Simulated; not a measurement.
A geometry from early in the relaxation of H on the unreconstructed (100) surface of rock-salt NbC (top plane C + Nb), one in a 2x2 cell, started at the site 'hollow C-C-Nb-Nb'.

```yaml
crystal:
  lattice:
    - [6.34306, 0.00000, 0.00000]
    - [0.00000, 6.34306, 0.00000]
    - [0.00000, 0.00000, 26.00000]
  atoms:
    - { symbol: C, position: [0.00000, 0.00000, 0.36941] }
    - { symbol: C, position: [0.00000, 0.50000, 0.36941] }
    - { symbol: C, position: [0.50000, 0.00000, 0.36941] }
    - { symbol: C, position: [0.50000, 0.50000, 0.36941] }
    - { symbol: Nb, position: [0.25000, 0.25000, 0.37601] }
    - { symbol: Nb, position: [0.25000, 0.75000, 0.37601] }
    - { symbol: Nb, position: [0.75000, 0.25000, 0.37601] }
    - { symbol: Nb, position: [0.75000, 0.75000, 0.37601] }
    - { symbol: C, position: [0.25000, 0.25000, 0.45496] }
    - { symbol: C, position: [0.25000, 0.75000, 0.45496] }
    - { symbol: C, position: [0.75000, 0.25000, 0.45496] }
    - { symbol: C, position: [0.75000, 0.75000, 0.45496] }
    - { symbol: Nb, position: [0.00000, 0.00000, 0.45924] }
    - { symbol: Nb, position: [0.00000, 0.50000, 0.45924] }
    - { symbol: Nb, position: [0.50000, 0.00000, 0.45924] }
    - { symbol: Nb, position: [0.50000, 0.50000, 0.45924] }
    - { symbol: C, position: [0.00000, 0.00000, 0.54504] }
    - { symbol: C, position: [0.00000, 0.50000, 0.54504] }
    - { symbol: C, position: [0.50000, 0.00000, 0.54504] }
    - { symbol: C, position: [0.50000, 0.50000, 0.54504] }
    - { symbol: Nb, position: [0.25000, 0.25000, 0.54076] }
    - { symbol: Nb, position: [0.25000, 0.75000, 0.54076] }
    - { symbol: Nb, position: [0.75000, 0.25000, 0.54076] }
    - { symbol: Nb, position: [0.75000, 0.75000, 0.54076] }
    - { symbol: C, position: [0.25000, 0.25000, 0.63059] }
    - { symbol: C, position: [0.25000, 0.75000, 0.63059] }
    - { symbol: C, position: [0.75000, 0.25000, 0.63059] }
    - { symbol: C, position: [0.75000, 0.75000, 0.63059] }
    - { symbol: Nb, position: [0.00000, 0.00000, 0.62399] }
    - { symbol: Nb, position: [0.00000, 0.50000, 0.62399] }
    - { symbol: Nb, position: [0.50000, 0.00000, 0.62399] }
    - { symbol: Nb, position: [0.50000, 0.50000, 0.62399] }
    - { symbol: H, position: [0.00000, 0.25000, 0.67136] }
```

Set-up: 33 atoms, 6.8 Å thick at the start under the adsorbate (thin: gaps and levels are the slab's own); mesh 5x5x1; 0.1 eV smearing; dipole correction on; one frame; start symmetry kept, larger cells not searched; no spin, no spin-orbit, no U, no dispersion correction.

### Question
Which of the free atoms feel forces over three tenths of the largest in PBE run with an electronic-structure code, and what are they? Held atoms (counted from 1): 1, 2, 3, 4, 5, 6, 7, 8, 9, 10, 11, 12, 13, 14, 15, 16.

### Answer


```json
[
 {"atom": "C25", "Fx (eV/Å)": "0.88", "Fy": "0.00", "Fz": "-0.56"},
 {"atom": "C27", "Fx (eV/Å)": "-0.88", "Fy": "0.00", "Fz": "-0.56"},
 {"atom": "Nb29", "Fx (eV/Å)": "0.00", "Fy": "0.02", "Fz": "0.51"},
 {"atom": "Nb30", "Fx (eV/Å)": "0.00", "Fy": "-0.02", "Fz": "0.51"},
 {"atom": "Nb21", "Fx (eV/Å)": "0.03", "Fy": "0.00", "Fz": "0.41"},
 {"atom": "Nb23", "Fx (eV/Å)": "-0.03", "Fy": "0.00", "Fz": "0.41"},
 {"atom": "H33", "Fx (eV/Å)": "0.00", "Fy": "0.00", "Fz": "0.38"}
]
```
